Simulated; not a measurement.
Spinel HgCr2O4 was calculated with r²SCAN-D4 (plane waves, PAW).

Run with plane-wave cutoff 560 eV, 8×8×8 k mesh, Fermi–Dirac smearing 0.01 eV, spin-polarised with parallel moments, scalar-relativistic PAW data made under PBE.

Cell (relaxed at this level):

```xyz
14
Lattice="0.0000 4.3322 4.3322 4.3322 0.0000 4.3322 4.3322 4.3322 0.0000" Properties=species:S:1:pos:R:3 pbc="T T T"
Cr     3.2492     5.4153     3.2492
Cr     5.4153     3.2492     3.2492
Cr     3.2492     3.2492     5.4153
Cr     5.4153     5.4153     5.4153
Hg     0.0000     0.0000     0.0000
Hg     2.1661     2.1661     2.1661
O      5.2348     3.4296     5.2348
O      7.4009     5.5957     5.5957
O      5.2348     5.2348     3.4296
O      5.5957     7.4009     5.5957
O      3.4296     3.4296     3.4296
O      7.4009     7.4009     7.4009
O      3.4296     5.2348     5.2348
O      5.5957     5.5957     7.4009
```
Starting moments (μB, in the order of the record's atoms Cr Cr Cr Cr Hg Hg O O O O O O O O): 3.0 3.0 3.0 3.0 0.0 0.0 0.0 0.0 0.0 0.0 0.0 0.0 0.0 0.0.

Question: Estimate the bulk modulus, band gap and smallest direct gap on the k points sampled that the calculation returns.

Answer: 
bulk modulus: 185 GPa
band gap: 0.77 eV
smallest direct gap on the k points sampled: 1.18 eV

Note: the magnetic order was assumed, not searched for or taken from measurement; without U or exact exchange, gaps and moments of open d shells tend to come out too small.

Spin–orbit coupling is not included.

Static lattice: no zero-point or thermal effects.

The result took about 50 core-minutes (a rough figure).
